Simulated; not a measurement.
## A computed series for CdTe: response to strain

Start from CdTe in the zinc blende structure (space group F-43m, No. 216; a = 6.558 Å).

Strains are applied to the cell and any free atomic positions relax.

Method: r2SCAN, no SOC.

```json
[
 {"case": "base", "electron mass": "0.090 mₑ (at Γ)", "shortest interatomic distance": "2.840 Å", "band gap": "1.17 eV"},
 {"case": "isotropic strain +0.50 %", "electron mass": "0.088 mₑ (at Γ)", "shortest interatomic distance": "2.854 Å", "band gap": "?"},
 {"case": "isotropic strain +1.00 %", "electron mass": "0.085 mₑ (at Γ)", "shortest interatomic distance": "2.868 Å", "band gap": "1.07 eV"},
 {"case": "isotropic strain +1.50 %", "electron mass": "0.083 mₑ (at Γ)", "shortest interatomic distance": "2.882 Å", "band gap": "1.02 eV"},
 {"case": "isotropic strain +2.00 %", "electron mass": "0.081 mₑ (at Γ)", "shortest interatomic distance": "2.896 Å", "band gap": "?"},
 {"case": "isotropic strain +2.50 %", "electron mass": "0.079 mₑ (at Γ)", "shortest interatomic distance": "2.911 Å", "band gap": "0.93 eV"},
 {"case": "isotropic strain +3.00 %", "electron mass": "0.076 mₑ (at Γ)", "shortest interatomic distance": "2.925 Å", "band gap": "0.89 eV"}
]
```

Task: Complete the table.

Result: 
- isotropic strain +0.50 %, band gap: 1.12 eV
- isotropic strain +2.00 %, band gap: 0.98 eV

With Te present, leaving out spin-orbit coupling can change the band edges. Effective masses come from finite differences of ±0.01 Å⁻¹. No phonon test of stability was made.
